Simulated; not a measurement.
# ZrS2: response to strain

The parent structure is ZrS$_{2}$ in the CdI2 type structure (space group P-3m1, No. 164; a = 3.578 Å, c = 5.540 Å; layered, stacked along the Cartesian z axis). Axes: x lies along a and z along c of the hexagonal cell.

Strains are applied to the cell and any free atomic positions relax; under biaxial strain the out-of-plane vector relaxes too.

The values are results of PBEsol-D3(BJ) (plane waves to 420 eV, PAW, no SOC), not measurements.

```json
[
 {"change": "base", "band gap": "0.29 eV", "smallest direct gap": "1.22 eV", "shortest interatomic distance": "2.534 Å"},
 {"change": "biaxial strain −0.84 %, plane normal [001], relaxed out of plane", "band gap": "0.22 eV", "smallest direct gap": "1.15 eV", "shortest interatomic distance": "2.528 Å"},
 {"change": "biaxial strain +2.31 %, plane normal [001], relaxed out of plane", "band gap": "0.47 eV", "smallest direct gap": "1.09 eV", "shortest interatomic distance": "2.550 Å"},
 {"change": "uniaxial strain ε_xx = −0.33 %", "band gap": "0.27 eV", "smallest direct gap": "___", "shortest interatomic distance": "2.532 Å"},
 {"change": "uniaxial strain ε_yy = −2.11 %", "band gap": "0.15 eV", "smallest direct gap": "1.10 eV", "shortest interatomic distance": "___"}
]
```

**Question.** Fill in the withheld entries from the trend.

**Answer.** 
- uniaxial strain ε_xx = −0.33 %, smallest direct gap: 1.21 eV
- uniaxial strain ε_yy = −2.11 %, shortest interatomic distance: 2.518 Å

Whether these cells are dynamically stable was not tested. The zero or small gap of ZrS2 can change with the level of theory.

The program is a first-principles code.
